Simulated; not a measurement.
An unnamed-code run: AlNi with a change (strain tensor (xx, yy, zz, yz, xz, xy) = (−2.75, +3.27, +0.37, −0.93, −0.23, +0.47) %); PBE (unnamed code; PAW; 420 eV plane waves; no SOC), earlier PAW set.

Input:

Unnamed-code input:
```yaml
crystal:
  lattice:
    - [2.813575407, 0.0134530855, -0.0065095575]
    - [0.0134530855, 2.9877422342, -0.0267615142]
    - [-0.0065095575, -0.0267615142, 2.9038412709]
  atoms:
    - { symbol: Al, position: [0, 0, 0] }
    - { symbol: Ni, position: [0.5, 0.5, 0.5] }
basis: { ecutwfc: 420, ecutrho_ratio: 4, xc_grid: 2, fft_grid_basis: typed }
kpoints: { mp_grid: { grid: [20, 20, 20] } }
hamiltonian:
  xc: pbe
  dispersion: none
  pseudopotentials: { paw: { folder: ./paw }, kind: paw }
scf: { occupations: { method: fermi_dirac, width: 0.1 }, convergence: { dr2_threshold: 0.0000000002 } }
relax: { f_tol: 0.005, max_steps: 50 }
output: { forces: true, stress: true }
checkpoint: { write: state.ck, write_every: 1000 }
```

Output:

```
Relaxation: its limit of steps is 50 (relax.max_steps)
WARN dft: RAYON_NUM_THREADS=1 ignored (pool sized by the plan → 1); use --threads N
Pseudopotentials: kind: paw
Pseudopotential: Al, paw, valence charge 3
Pseudopotential: Ni, paw, valence charge 18
Functional definition: PBE
Crystal: 2 atoms, lattice volume = 24.408 Å³
Basis set: ecut = 420 eV, 465 PW (Γ), exchange–correlation on 40×40×40 points (8 copies of the dense FFT grid, shifted against one another)
Bands: 15, of which v1, the nominal top of the filled ones, is band 11 counted from 1 (10 counted from 0)
Symmetry: 2 space group operations
Space group: P-1 (ITA 2), of the structure as read, at distance tolerance 2.9e-5 Å
k-points: 4004 of 8000
Initial density: superposition of atomic densities (chi_scale 0.1, normalization cell, long waves kept (reshape's long-wave potential 0.00 eV rms))
Initial wavefunctions: pseudopotential atomic-orbital guess
Eigensolver: davidson
Functional: x = pbe(κ = 0.804, μ = 0.2195149727645171), c = pbe(β = 0.06672455060314922)
SCF iter   1: F=—  HF=-6378.966843 eV  |F-HF|=—  |Δ(HF+E_count)|=         —  Δρ=9.96e-2  dr2=2.18e0  ethr=3.10e-3  ⟨swp⟩=4.1  Hψ=266525  notcnv=0
all-band conjugate gradients solve this SCF's bands
preconditioner: auto → none
SCF iter   2: F=—  HF=-6378.765596 eV  |F-HF|=—  |Δ(HF+E_count)|=   2.01e-1  Δρ=6.39e-2  dr2=1.05e0  ethr=3.10e-3  ⟨swp⟩=2.0  Hψ=108916  notcnv=0  defer=153
SCF iter   3: F=—  HF=-6378.561188 eV  |F-HF|=—  |Δ(HF+E_count)|=   2.04e-1  Δρ=2.82e-2  dr2=1.52e-1  ethr=3.10e-3  ⟨swp⟩=2.0  Hψ=77443  notcnv=0  defer=153
SCF iter   4: F=—  HF=-6378.538059 eV  |F-HF|=—  |Δ(HF+E_count)|=   2.31e-2  Δρ=4.40e-3  dr2=2.84e-3  ethr=7.25e-4  ⟨swp⟩=2.1  Hψ=108325  notcnv=0  defer=128
SCF iter   5: F=—  HF=-6378.538287 eV  |F-HF|=—  |Δ(HF+E_count)|=   2.28e-4  Δρ=7.93e-4  dr2=1.05e-4  ethr=1.35e-5  ⟨swp⟩=2.1  Hψ=82971  notcnv=0  defer=128
SCF iter   6: F=—  HF=-6378.538278 eV  |F-HF|=—  |Δ(HF+E_count)|=   9.22e-6  Δρ=1.86e-4  dr2=5.98e-6  ethr=4.99e-7  ⟨swp⟩=1.1  Hψ=62994  notcnv=0  defer=128
SCF iter   7: F=—  HF=-6378.538246 eV  |F-HF|=—  |Δ(HF+E_count)|=   3.14e-5  Δρ=2.33e-5  dr2=1.02e-7  ethr=2.85e-8  ⟨swp⟩=1.6  Hψ=75197  notcnv=0  defer=128
SCF iter   8: F=—  HF=-6378.538225 eV  |F-HF|=—  |Δ(HF+E_count)|=   2.15e-5  Δρ=1.07e-6  dr2=2.14e-10  ethr=4.85e-10  ⟨swp⟩=2.3  Hψ=91668  notcnv=0  defer=128
SCF iter   9: F=-6378.538225 eV  HF=-6378.538225 eV  |F-HF|=1.82e-12  |Δ(HF+E_count)|=  3.27e-11  Δρ=1.47e-7  dr2=2.24e-12  ethr=1.00e-12  ⟨swp⟩=4.2  Hψ=188680  notcnv=0
SCF 1 converged in 9 iterations: F = -6378.538225 eV  dr2 = 2.24e-12
relax step   1: F+E_penalty+E_count = -6378.53822495 eV  Δ(F+E_penalty+E_count) = +0.000e0 eV  max|allowed force component| = 0.000e0 eV/Å  Δτ_max = 0.0000 Å  (9 SCF iters, accepted)
the relaxation is at rest under the 2 symmetry operations that the run kept from its start: a minimum is not shown …
SCF converged after 9 iterations
Free energy (F): -6378.538225 eV
Harris-Foulkes:  -6378.538225 eV  (|F-HF|=1.82e-12)
Internal energy: -6378.509107 eV  (E = F + TS)
E sigma→0 (E₀):  -6378.523666 eV
Entropy (-TS):   -0.029118 eV (-14.559 meV/atom)
Fermi energy:    13.537428 eV
--- Per-component energies (eV) ---
  E_band       = -344.689676
  E_kinetic    = 367.174516
  E_local      = -3776.704814  (includes V_loc(G=0)·N_el)
  E_nonlocal   = -108.305017
  E_hartree    = 1977.888390
  E_xc         = -152.095159
  E_vxc        = -176.850938  (∫ρ·V_xc dr)
  E_paw        = -2127.903301  (= ΣΔE_a)
  E_vpaw       = -605.781017  (= ΣTr[D̂ρ^β])
  E_aug_tail   = 0.000924  (compensation charges beyond the density's cutoff)
  E_ewald      = -2558.564646
  E_smearing   = -0.029118  (= −TS)
  E_closure    = 0.000000  (closes the sum)
  Σ components = -6378.538225   (vs F -6378.538225, Δ=0.00e0)
  [band-id]    e_kinetic+e_local+e_nonlocal+2·e_hartree+e_vxc+e_vpaw+e_augmentation_tail = -344.689567   (vs E_band -344.689676, Δ=1.09e-4)
--- Forces (eV/Å), atoms counted from 1 ---
  atom   1  Al     0.00000000     0.00000000     0.00000000
  atom   2  Ni     0.00000000     0.00000000     0.00000000
  max |Σ_I F_I| component: 0.00e0 eV/Å
--- Stress (GPa, compression-positive) ---
        1.267190      -1.018975       0.435019
       -1.018975      -2.817611       2.093298
        0.435019       2.093298      -1.518306
  P = ⅓ Tr σ = -1.0229 GPa (-10.229 kbar)
  The stress holds the Pulay correction. Without it, at fixed plane waves, as pw.x and ABINIT print it: P = -1.0782 GPa
  The stress includes an estimate of the error left by incomplete SCF convergence (largest component -0.0001 GPa).
--- Band table ---
  band table: none
--- Relaxed structure (1 steps of the walk, 1 accepted, 0 SCFs on fresh bases) ---
  F+E_penalty+E_count = -6378.53822495 eV   max|allowed force component| = 0.000e0 eV/Å
  atoms:
    - { symbol: Al, position: [0.0, 0.0, 0.0] }
    - { symbol: Ni, position: [0.5000000000000001, 0.5000000000000001, 0.49999999999999994] }
```

No phonon test of stability was made. The final runs are not spin-polarised. The cell was made from AlNi in the CsCl type structure (space group Pm-3m, No. 221; non-magnetic) by this change: strain tensor (xx, yy, zz, yz, xz, xy) = (−2.75, +3.27, +0.37, −0.93, −0.23, +0.47) %.
